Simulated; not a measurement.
## Short convergence ladders for InSb (R3m, 2 atoms in the cell)

```
InSb
1.0
    0.00000     3.23028     3.23028
    3.23028     0.00000     3.23028
    3.23028     3.23028     0.00000
In Sb
1 1
Direct
  0.00447   0.00447   0.00447
  0.25000   0.25000   0.25000
```

Base method: LDA (PW92), PAW files made with PBE (plane waves).

Base settings: basis.ecutwfc = 420 eV; kpoints.mp_grid.grid = 7 7 7; hamiltonian.xc = lda; hamiltonian.pseudopotentials = {kind: paw} (the program's default PAW files); scf.occupations.method = fermi_dirac; scf.occupations.width = 0.01 eV.

The count of work is k-points × plane waves × bands × iterations; it is no time. 

**The width of Fermi-Dirac smearing**

In this ladder: kpoints.mp_grid.grid = 12 12 12.

Narrow widths need finer meshes than wide ones, so the last steps can hold mesh noise.

Only quantities that move along the ladder and can be compared are tabulated; pressure and forces are left out, as mesh noise rules them at narrow widths.

| scf.occupations.width | free energy less the last step's (meV/atom) | energy extrapolated to zero width less the last step's (meV/atom) |
|---|---|---|
| 1 eV | -575.29 | 183.70 |
| 0.5 eV | -74.27 | 47.68 |
| 0.3 eV | -12.49 | 10.18 |
| 0.2 eV | -2.85 | 2.23 |
| 0.1 eV | -0.25 | 0.14 |
| 0.05 eV | 0.00 | 0.00 |

Widest scf.occupations.width that holds the free energy within 2 meV/atom of the last step, with all finer ones: 0.1 eV; the step before is off by 2.8 meV/atom.

Widest scf.occupations.width that holds the energy extrapolated to zero width within 1 meV/atom of the last step, with all finer ones: 0.1 eV; the step before is off by 2.2 meV/atom.

**The width of Methfessel-Paxton smearing**

In this ladder: kpoints.mp_grid.grid = 12 12 12; scf.occupations.method = methfessel_paxton.

Narrow widths need finer meshes than wide ones, so the last steps can hold mesh noise.

Only quantities that move along the ladder and can be compared are tabulated; pressure and forces are left out, as mesh noise rules them at narrow widths.

```csv
scf.occupations.width,free energy less the last step's (meV/atom)
0.5 eV,1.57
0.3 eV,0.27
0.2 eV,0.07
0.1 eV,0.02
0.05 eV,0.00
```

Widest scf.occupations.width that holds the free energy within 1 meV/atom of the last step, with all finer ones: 0.3 eV; the step before is off by 1.6 meV/atom.

**The mesh under tetrahedron occupations**

In this ladder: scf.occupations.method = tetrahedron; scf.occupations.width = default.

Only quantities that move along the ladder and can be compared are tabulated.

| kpoints.mp_grid.grid | free energy less the last step's (meV/atom) | pressure (GPa) | largest difference of a force vector from the last step's (eV/Å) | count of work / last |
|---|---|---|---|---|
| 4 4 4 | 79.45 | 0.33 | 0.028 | 0.013 |
| 5 5 5 | 29.69 | 0.00 | 0.014 | 0.021 |
| 6 6 6 | 12.48 | -0.11 | 0.008 | 0.036 |
| 7 7 7 | 5.74 | -0.16 | 0.004 | 0.043 |
| 9 9 9 | 1.48 | -0.18 | 0.002 | 0.095 |
| 11 11 11 | 0.46 | -0.18 | 0.001 | 0.16 |
| 13 13 13 | 0.16 | -0.19 | 0.000 | 0.26 |
| 17 17 17 | 0.02 | -0.19 | 0.000 | 0.55 |
| 21 21 21 | 0.00 | -0.19 | 0.000 | 1.0 |

Coarsest kpoints.mp_grid.grid that holds the forces within 0.01 eV/Å of the last step, with all finer ones: 6 6 6, at 0.036 of the last step's count of work; the step before is off by 0.014 eV/Å.

Coarsest kpoints.mp_grid.grid that holds the pressure within 0.1 GPa of the last step, with all finer ones: 6 6 6, at 0.036 of the last step's count of work; the step before is off by 0.19 GPa.

Coarsest kpoints.mp_grid.grid that holds the free energy within 5 meV/atom of the last step, with all finer ones: 9 9 9, at 0.095 of the last step's count of work; the step before is off by 5.7 meV/atom.

On the base run: the starting cell has typed, rounded lattice constants, without a prior relaxation at this level. Its lattice was rescaled by up to half a per cent. One atom was moved a little off its site on purpose. The program's pressure includes its estimate of the finite-basis (Pulay) stress. The run gives no clean gap (levels at the Fermi energy touch, overlap or are partly filled at this smearing), which alone does not show that the compound is a metal.

Left out of this page: 4 runs of the series outside the window shown, repeating another row's setting, or not comparable; 1 run of the series unsound by tests on forces, stress, charge or solver warnings.

Keys are those of the program.
